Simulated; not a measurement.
Base system: VN in the rock salt structure (space group Fm-3m, No. 225; a = 4.117 Å).

Structures relaxed with PBE (PAW, without spin-orbit coupling).

Base:

Simulated powder pattern, Cu Kα, λ = 1.54184 Å (kinematic, ideal powder, no thermal factors, no anomalous dispersion; the 14 strongest lines at most, above 2 %, up to 2θ = 90°):

| 2θ (°) | I/Imax (%) | hkl |
|---|---|---|
| 37.85 | 73 | (111) |
| 43.99 | 100 | (200) |
| 63.96 | 55 | (220) |
| 76.79 | 26 | (311) |
| 80.89 | 17 | (222) |

It is then changed as follows: a fraction x = 0.5 of the V sites is given to Sb, ordered in a cell of 4 atoms (starting symmetry P4/mmm) and fully relaxed.

Starting cell:

```
CELL_PARAMETERS angstrom
      0.00000    -2.29520    -2.29520
      0.00000    -2.29520     2.29520
     -4.59041     0.00000     0.00000
ATOMIC_POSITIONS crystal
  N  0.00000 0.00000 0.00000
  N  0.50000 0.50000 0.50000
  Sb 0.00000 0.00000 0.50000
  V  0.50000 0.50000 0.00000
```

After the change:

Simulated powder pattern, Cu Kα, λ = 1.54184 Å (kinematic, ideal powder, no thermal factors, no anomalous dispersion; the 14 strongest lines at most, above 2 %, up to 2θ = 90°):

```json
[
 {"2θ (°)": "19.31", "d (Å)": "4.597", "I/Imax (%)": "23", "hkl": "(001)"},
 {"2θ (°)": "27.33", "d (Å)": "3.263", "I/Imax (%)": "20", "hkl": "(100)"},
 {"2θ (°)": "33.68", "d (Å)": "2.661", "I/Imax (%)": "100", "hkl": "(101)"},
 {"2θ (°)": "39.03", "d (Å)": "2.308", "I/Imax (%)": "62", "hkl": "(110)"},
 {"2θ (°)": "39.20", "d (Å)": "2.298", "I/Imax (%)": "31", "hkl": "(002)"},
 {"2θ (°)": "43.90", "d (Å)": "2.062", "I/Imax (%)": "12", "hkl": "(111)"},
 {"2θ (°)": "48.44", "d (Å)": "1.879", "I/Imax (%)": "9.0", "hkl": "(102)"},
 {"2θ (°)": "56.39", "d (Å)": "1.632", "I/Imax (%)": "20", "hkl": "(200)"},
 {"2θ (°)": "56.51", "d (Å)": "1.628", "I/Imax (%)": "39", "hkl": "(112)"},
 {"2θ (°)": "67.31", "d (Å)": "1.391", "I/Imax (%)": "27", "hkl": "(211)"},
 {"2θ (°)": "67.54", "d (Å)": "1.387", "I/Imax (%)": "14", "hkl": "(103)"},
 {"2θ (°)": "70.82", "d (Å)": "1.330", "I/Imax (%)": "19", "hkl": "(202)"},
 {"2θ (°)": "77.47", "d (Å)": "1.232", "I/Imax (%)": "4.8", "hkl": "(212)"},
 {"2θ (°)": "83.85", "d (Å)": "1.154", "I/Imax (%)": "5.9", "hkl": "(220)"}
]
```

The indices refer to each structure's own conventional cell; one index is shown for lines that coincide. The space group is now P4/mmm (No. 123).

The magnetic state is the one reached from the starting moments; the real material's order can differ, and small cells can't hold many antiferromagnetic ones. Each cell is one ordered arrangement of few atoms, which overstates ordering effects compared with a random alloy. Stability against distortions was not tested. Seeded moments were not kept for the base. Spin-polarised in the final run: VSbN2; the other runs are not.
